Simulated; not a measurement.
ZnS in the zinc blende type, held in plane at the (001) lattices named and relaxed along the normal at PBE; tensile side. Left out are strains over 5 %, unequal in-plane strains and gaps under 0.1 eV.

Calculation: PBE (plane waves to 420 eV, PAW). Scalar-relativistic, without spin–orbit coupling; PBE gaps are too small against experiment.

```json
[
 {"in-plane lattice of": "Si", "in-plane strain (%)": "0.5200", "PBE gap (eV)": "1.97"},
 {"in-plane lattice of": "ZnS +2 %", "in-plane strain (%)": "2.000", "PBE gap (eV)": "withheld"},
 {"in-plane lattice of": "ZnSe -3 %", "in-plane strain (%)": "2.160", "PBE gap (eV)": "1.84"},
 {"in-plane lattice of": "ZnSe -2 %", "in-plane strain (%)": "3.210", "PBE gap (eV)": "1.76"},
 {"in-plane lattice of": "BeTe", "in-plane strain (%)": "4.050", "PBE gap (eV)": "1.70"},
 {"in-plane lattice of": "MgS", "in-plane strain (%)": "4.680", "PBE gap (eV)": "1.65"}
]
```

Task: Fit y = a + b x to the rows shown by least squares, with x the second column and y the third, and predict the withheld row.

Result: The fit gives a = 2.008 and b = -0.0766, with a root-mean-square miss of 0.002 on the rows shown. At x = 2.000 it predicts 1.85; the run gives 1.85, a miss of 0.00.
